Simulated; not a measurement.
Cell of silicon (1 1 1) on zinc-blende BAs (1 1 1) (film strained to the substrate, faces as cut; started ferromagnetic), with its geometry taken from a PBE run:

```
CELL_PARAMETERS angstrom
      6.80122     0.00030    -0.09147
      3.40138     5.89000     0.03516
      2.05705     2.57167    26.46319
ATOMIC_POSITIONS crystal
  As 0.50059 0.33240 0.06503
  As 0.01697 0.33985 0.06413
  As 0.54004 0.82238 0.06498
  As 0.01056 0.86241 0.06491
  As 0.18764 0.95480 0.17048
  As 0.68377 0.95223 0.17108
  As 0.17813 0.45817 0.17049
  As 0.68467 0.44729 0.17065
  As 0.85081 0.56531 0.27595
  As 0.34981 0.56948 0.27562
  As 0.85006 0.06559 0.27593
  As 0.34990 0.06915 0.27554
  As 0.51023 0.18773 0.38066
  As 0.01766 0.17471 0.38075
  As 0.52216 0.68313 0.38065
  As 0.01689 0.68093 0.38112
  As 0.20461 0.77558 0.48592
  As 0.68234 0.81718 0.48585
  As 0.16354 0.29454 0.48592
  As 0.68331 0.29463 0.48908
  B  0.35041 0.67817 0.05315
  B  0.88497 0.68187 0.03641
  B  0.34534 0.15702 0.03650
  B  0.82072 0.22163 0.03642
  B  0.01686 0.30039 0.14354
  B  0.50920 0.29863 0.14525
  B  0.01686 0.80738 0.14510
  B  0.52475 0.79096 0.14523
  B  0.68361 0.91230 0.24997
  B  0.18445 0.91529 0.24940
  B  0.68381 0.41122 0.24968
  B  0.18204 0.41621 0.24940
  B  0.35009 0.53210 0.35458
  B  0.85348 0.52383 0.35481
  B  0.35003 0.02905 0.35406
  B  0.84674 0.02718 0.35480
  B  0.01170 0.13261 0.45935
  B  0.50718 0.15745 0.45925
  B  0.01686 0.64155 0.46055
  B  0.53137 0.63772 0.45923
  Si 0.35589 0.23590 0.60451
  Si 0.68474 0.56367 0.60448
  Si 0.01246 0.90710 0.60444
  Si 0.68517 0.90495 0.57486
  Si 0.02890 0.25138 0.57490
  Si 0.33898 0.59471 0.57485
  Si 0.01741 0.50991 0.72321
  Si 0.35065 0.84466 0.72018
  Si 0.68389 0.17513 0.72631
  Si 0.35593 0.19211 0.69436
  Si 0.68536 0.51782 0.69435
  Si 0.01065 0.86309 0.69431
  Si 0.67590 0.78309 0.84171
  Si 0.02619 0.10946 0.84174
  Si 0.34950 0.45954 0.84176
  Si 0.01719 0.46465 0.81387
  Si 0.35051 0.80022 0.80915
  Si 0.68389 0.13032 0.81590
  Si 0.34794 0.08402 0.96153
  Si 0.70987 0.36730 0.96148
  Si 0.99287 0.72217 0.96144
  Si 0.66911 0.74088 0.93142
  Si 0.03002 0.05836 0.93147
  Si 0.35165 0.41906 0.93150
```
The small parallel starting moments vanished during the run, which converged to a non-magnetic state.

Method: PBE (plane waves to 420 eV, PAW). No spin–orbit coupling. Its k-point mesh 4×4×1, Fermi–Dirac width 0.05 eV.

Give the plane-averaged electrostatic potential energy of an electron along the normal (the smooth PAW potential), about its mean over the cell.


```json
[
 {"z (Å)": "0.000", "V (eV)": "5.86"},
 {"z (Å)": "0.294", "V (eV)": "5.25"},
 {"z (Å)": "0.588", "V (eV)": "1.76"},
 {"z (Å)": "0.882", "V (eV)": "-3.27"},
 {"z (Å)": "1.176", "V (eV)": "-5.77"},
 {"z (Å)": "1.469", "V (eV)": "-3.11"},
 {"z (Å)": "1.763", "V (eV)": "-0.43"},
 {"z (Å)": "2.057", "V (eV)": "0.10"},
 {"z (Å)": "2.351", "V (eV)": "1.12"},
 {"z (Å)": "2.645", "V (eV)": "4.21"},
 {"z (Å)": "2.939", "V (eV)": "5.37"},
 {"z (Å)": "3.233", "V (eV)": "3.61"},
 {"z (Å)": "3.527", "V (eV)": "-1.25"},
 {"z (Å)": "3.821", "V (eV)": "-5.95"},
 {"z (Å)": "4.115", "V (eV)": "-5.14"},
 {"z (Å)": "4.408", "V (eV)": "-0.95"},
 {"z (Å)": "4.702", "V (eV)": "0.49"},
 {"z (Å)": "4.996", "V (eV)": "0.44"},
 {"z (Å)": "5.290", "V (eV)": "2.54"},
 {"z (Å)": "5.584", "V (eV)": "5.09"},
 {"z (Å)": "5.878", "V (eV)": "4.76"},
 {"z (Å)": "6.172", "V (eV)": "1.15"},
 {"z (Å)": "6.466", "V (eV)": "-4.24"},
 {"z (Å)": "6.760", "V (eV)": "-6.22"},
 {"z (Å)": "7.054", "V (eV)": "-2.69"},
 {"z (Å)": "7.347", "V (eV)": "0.36"},
 {"z (Å)": "7.641", "V (eV)": "0.42"},
 {"z (Å)": "7.935", "V (eV)": "1.28"},
 {"z (Å)": "8.229", "V (eV)": "4.27"},
 {"z (Å)": "8.523", "V (eV)": "5.29"},
 {"z (Å)": "8.817", "V (eV)": "3.24"},
 {"z (Å)": "9.111", "V (eV)": "-1.77"},
 {"z (Å)": "9.405", "V (eV)": "-6.04"},
 {"z (Å)": "9.699", "V (eV)": "-4.58"},
 {"z (Å)": "9.992", "V (eV)": "-0.44"},
 {"z (Å)": "10.286", "V (eV)": "0.65"},
 {"z (Å)": "10.580", "V (eV)": "0.68"},
 {"z (Å)": "10.874", "V (eV)": "3.02"},
 {"z (Å)": "11.168", "V (eV)": "5.39"},
 {"z (Å)": "11.462", "V (eV)": "4.82"},
 {"z (Å)": "11.756", "V (eV)": "0.95"},
 {"z (Å)": "12.050", "V (eV)": "-4.27"},
 {"z (Å)": "12.344", "V (eV)": "-5.84"},
 {"z (Å)": "12.638", "V (eV)": "-2.14"},
 {"z (Å)": "12.931", "V (eV)": "0.75"},
 {"z (Å)": "13.372", "V (eV)": "0.92"},
 {"z (Å)": "13.666", "V (eV)": "3.06"},
 {"z (Å)": "13.960", "V (eV)": "5.42"},
 {"z (Å)": "14.254", "V (eV)": "5.26"},
 {"z (Å)": "14.548", "V (eV)": "2.82"},
 {"z (Å)": "14.842", "V (eV)": "-1.22"},
 {"z (Å)": "15.136", "V (eV)": "-4.46"},
 {"z (Å)": "15.430", "V (eV)": "-6.55"},
 {"z (Å)": "15.723", "V (eV)": "-6.73"},
 {"z (Å)": "16.017", "V (eV)": "-4.81"},
 {"z (Å)": "16.311", "V (eV)": "-1.70"},
 {"z (Å)": "16.605", "V (eV)": "2.48"},
 {"z (Å)": "16.899", "V (eV)": "5.48"},
 {"z (Å)": "17.193", "V (eV)": "6.31"},
 {"z (Å)": "17.487", "V (eV)": "5.32"},
 {"z (Å)": "17.781", "V (eV)": "2.09"},
 {"z (Å)": "18.075", "V (eV)": "-2.07"},
 {"z (Å)": "18.369", "V (eV)": "-5.16"},
 {"z (Å)": "18.662", "V (eV)": "-6.93"},
 {"z (Å)": "18.956", "V (eV)": "-6.34"},
 {"z (Å)": "19.250", "V (eV)": "-3.91"},
 {"z (Å)": "19.544", "V (eV)": "-0.33"},
 {"z (Å)": "19.838", "V (eV)": "3.73"},
 {"z (Å)": "20.132", "V (eV)": "6.00"},
 {"z (Å)": "20.426", "V (eV)": "6.25"},
 {"z (Å)": "20.720", "V (eV)": "4.58"},
 {"z (Å)": "21.014", "V (eV)": "0.85"},
 {"z (Å)": "21.307", "V (eV)": "-2.99"},
 {"z (Å)": "21.601", "V (eV)": "-5.70"},
 {"z (Å)": "21.895", "V (eV)": "-6.93"},
 {"z (Å)": "22.189", "V (eV)": "-5.68"},
 {"z (Å)": "22.483", "V (eV)": "-2.85"},
 {"z (Å)": "22.777", "V (eV)": "1.19"},
 {"z (Å)": "23.071", "V (eV)": "4.96"},
 {"z (Å)": "23.365", "V (eV)": "6.49"},
 {"z (Å)": "23.659", "V (eV)": "6.17"},
 {"z (Å)": "23.953", "V (eV)": "3.80"},
 {"z (Å)": "24.246", "V (eV)": "-0.30"},
 {"z (Å)": "24.540", "V (eV)": "-3.71"},
 {"z (Å)": "24.834", "V (eV)": "-5.89"},
 {"z (Å)": "25.128", "V (eV)": "-6.36"},
 {"z (Å)": "25.422", "V (eV)": "-4.68"},
 {"z (Å)": "25.716", "V (eV)": "-1.81"},
 {"z (Å)": "26.010", "V (eV)": "2.23"},
 {"z (Å)": "26.304", "V (eV)": "5.31"}
]
```
